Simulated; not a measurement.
The parent structure is CaSe in the rock salt structure (space group Fm-3m, No. 225; a = 5.958 Å). Axes: x, y, z lie along the cube axes.

Computed with PBE (PAW; 420 eV plane waves; spin-orbit coupling left out).

Now apply this change: the cell is compressed by 2.50 % along z with no lateral relaxation; the atoms relax in the strained cell.

Problem. Predict the stress tensor and what it implies for the stiffness.

Solution. Stress of the strained cell less that of the base (GPa, compression positive):
```
   0.51    0.00    0.00
   0.00    0.51    0.00
   0.00    0.00    3.07
```

Then −Δσ_ii/ε with ε = -0.0250 gives secant stiffness values (nonlinear terms included at this strain): C33 ≈ 123 GPa, C13 ≈ 20 GPa and C23 ≈ 20 GPa.

As a check, the harmonic strain energy −½ V₀ Δσ:ε is 6.3 meV/atom; the computed energy rise is 6.0 meV/atom.

Stability against distortions was not tested.
